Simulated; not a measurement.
Surface: beta-cristobalite SiO2(111) with single silanols, 2x2 cell, lowest Si atoms H-capped and held; cell 10.3 x 10.3 Å at 60°; in-plane lattice constant set by hand; about 7 Å thick over the host's atoms, 24 atoms held. Computed with PBE-D3(BJ) (plane waves to 420 eV, PAW). Sampling: 1x1x1 k points. The slab states were run without spin polarisation. No spin-orbit coupling. A thicker slab, a larger cell or a denser mesh can move such energies by a tenth of an eV or more. Electronic energies at 0 K: ends relaxed, saddle points by climbing-image NEB or a search from the band's top, no zero-point energy. A partial Hessian shows a single imaginary mode at the top, within the atoms moved. The ends were relaxed from one prepared geometry each.

Elementary step: H2O attacks the fragment of SnCl4 (twice exchanged) and HCl forms. It starts from the surface left by an earlier step (the surface fragment of SnCl4 exchanges a second ligand with a neighbouring O-H group), after HCl has left. Bonds to break: Sn(a0)-Cl(a2), O(c0)-H(c1). Bonds to form or keep: Sn(a0)-O(c0), Cl(a2)-H(c1).

Relaxed start, atoms near the reaction:

```csv
atom,x (Å),y (Å),z (Å)
Si(0),4.602,8.377,7.540
Si(5),4.253,5.515,6.460
Si(12),6.988,4.432,7.613
O(16),3.960,7.077,6.796
O(17),5.934,8.935,6.779
O(29),5.394,4.842,7.420
O(41),8.043,5.142,6.579
O(48),5.073,7.859,9.035
O(50),7.273,5.085,9.095
O(52),2.120,4.202,9.129
H(53),3.024,3.982,9.401
H(55),9.492,8.213,9.835
Sn(a0),6.027,6.381,10.002
Cl(a2),4.727,4.652,10.968
Cl(a4),7.736,7.427,11.218
O(c0),4.649,7.590,11.627
H(c1),3.917,6.992,11.868
H(c2),4.271,8.233,10.993
```

Problem. Is there a barrier, and what are it and the reaction energy?

Solution. Barrier 0.72 eV forward and 0.33 eV back, reaction energy +0.38 eV.

Problem. How long are the bonds that change, at the top of the path?

Solution. 
| pair | start (Å) | top (Å) | end (Å) |
|---|---|---|---|
| Sn(a0)-Cl(a2) | 2.37 | 3.24 | 4.18 |
| Sn(a0)-O(c0) | 2.45 | 2.11 | 1.98 |
| Cl(a2)-H(c1) | 2.63 | 1.71 | 1.35 |
| O(c0)-H(c1) | 0.98 | 1.10 | 1.61 |

The cristobalite slab is an idealised model of a hydroxylated silica surface, not a relaxed bulk phase.
